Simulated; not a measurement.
Base system: Li in the bcc (W type) structure (space group Im-3m, No. 229).

```cif
data_Li
_chemical_formula_sum 'Li1'
_space_group_name_H-M_alt 'P 1'
_space_group_IT_number 1
_cell_length_a 3.01156
_cell_length_b 3.01156
_cell_length_c 3.01156
_cell_angle_alpha 109.471
_cell_angle_beta 109.471
_cell_angle_gamma 109.471
loop_
_space_group_symop_operation_xyz
  'x, y, z'
loop_
_atom_site_label
_atom_site_type_symbol
_atom_site_fract_x
_atom_site_fract_y
_atom_site_fract_z
_atom_site_occupancy
Li1 Li 0.00000 0.00000 0.00000 1
```

The other end (x = 1) is Na in the bcc (W type) structure (space group Im-3m, No. 229): 37.63 Å³/atom, gap zero.

Calculations: unnamed code, r2SCAN, PAW, cutoff 500 eV, without spin-orbit coupling.

Base values:

The shortest interatomic distance comes out as 3.012 Å. The band gap comes out as zero.

Perturbation: Na replaces 25.0 % of the Li, ordered in a cell of 4 atoms (starting symmetry Immm) and fully relaxed.

Starting cell:

```yaml
crystal:
  lattice:
    - [0.00000, 0.00000, -3.69268]
    - [-3.69268, 3.69268, 0.00000]
    - [5.53902, 1.84634, 1.84634]
  atoms:
    - { symbol: Na, position: [0.00000, 0.00000, 0.00000] }
    - { symbol: Li, position: [0.50000, 0.50000, 0.00000] }
    - { symbol: Li, position: [0.25000, 0.75000, 0.50000] }
    - { symbol: Li, position: [0.75000, 0.25000, 0.50000] }
```

What happens to the mixing energy?

The mixing energy comes out as +0.04 eV/atom (to 0.01 eV only: unlike meshes or grids).

How does this affect the shortest interatomic distance?

The shortest interatomic distance goes up by 0.091 Å to 3.103 Å.

Estimate the effect on the band gap.

The band gap stays zero.

Each cell is one ordered arrangement of few atoms, which overstates ordering effects compared with a random alloy. Stability against distortions was not tested.
